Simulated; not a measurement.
Here is the system:

```yaml
crystal:
  lattice:
    - [-0.00911, 1.78125, 1.76768]
    - [1.79304, 0.00946, 1.74911]
    - [1.81733, 1.78697, -0.01482]
  atoms:
    - { symbol: C, position: [0.49984, 0.50037, 0.49975] }
    - { symbol: C, position: [0.75016, 0.74963, 0.75025] }
```

No spin polarisation.

Method: PBE (PAW; 420 eV plane waves; without spin-orbit coupling), earlier PAW set. Settings: 16×16×16 k-points, 0.05 eV Fermi–Dirac smearing.

**Question.** Predict the electron mass and stress.

**Answer.** Electron mass (principal values): 0.27, 0.32, 1.2 mₑ (off the special points)
Stress (xx, yy, zz, yz, xz, xy; compression positive): (-12.09, 3.91, 10.87, -1.28, 10.39, -4.65) GPa

The levels and masses belong to the bands next to the band gap. The cells carry an imposed strain or load. Masses are band curvatures over ±0.01 Å⁻¹ around the lowest conduction-band point sampled, which can lie slightly off the true minimum; the heaviest mass, along the valley's axis, is therefore rough. Whether these cells are dynamically stable was not tested. The cell was made from C in the diamond structure (space group Fd-3m, No. 227) by this change: strain tensor (xx, yy, zz, yz, xz, xy) = (+1.34, −0.36, −1.12, +0.11, −0.94, +0.43) %.
